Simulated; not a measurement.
The parent structure is NaCl in the rock salt structure (space group Fm-3m, No. 225).

```
NaCl
1.0
    0.00000     2.84777     2.84777
    2.84777     0.00000     2.84777
    2.84777     2.84777     0.00000
Na Cl
1 1
Direct
  0.00000   0.00000   0.00000
  0.50000   0.50000   0.50000
```

Cartesian axes are those of the cell as printed.

All numbers come from PBE, without spin-orbit coupling.

Strains are applied to the cell and any free atomic positions relax.

One change was made to it. Results:

```tsv
quantity	base	after
electron mass	0.40 mₑ (at Γ)	0.40 mₑ (at Γ)
band gap	5.00 eV	5.01 eV
pressure (mean of the normal stresses, compression positive)	0.0 kbar	1.3 kbar
gap character	direct at Γ	direct at Γ
```

Problem. Which of these changes matches the shifts?
A) uniaxial strain ε_zz = −0.50 %
B) uniaxial strain ε_zz = −2.00 %
C) uniaxial strain ε_zz = −2.50 %
D) uniaxial strain ε_zz = +2.50 %
E) uniaxial strain ε_zz = +1.00 %

Solution. A, uniaxial strain ε_zz = −0.50 %. For comparison, the band gap in the other runs: uniaxial strain ε_zz = +1.00 % gives 4.95 eV; uniaxial strain ε_zz = −2.50 % gives 5.09 eV; uniaxial strain ε_zz = −2.00 % gives 5.07 eV; uniaxial strain ε_zz = +2.50 % gives 4.89 eV.

Effective masses come from finite differences of ±0.01 Å⁻¹. No phonon test of stability was made. Labels are those of the standard path for the cell's own space group.
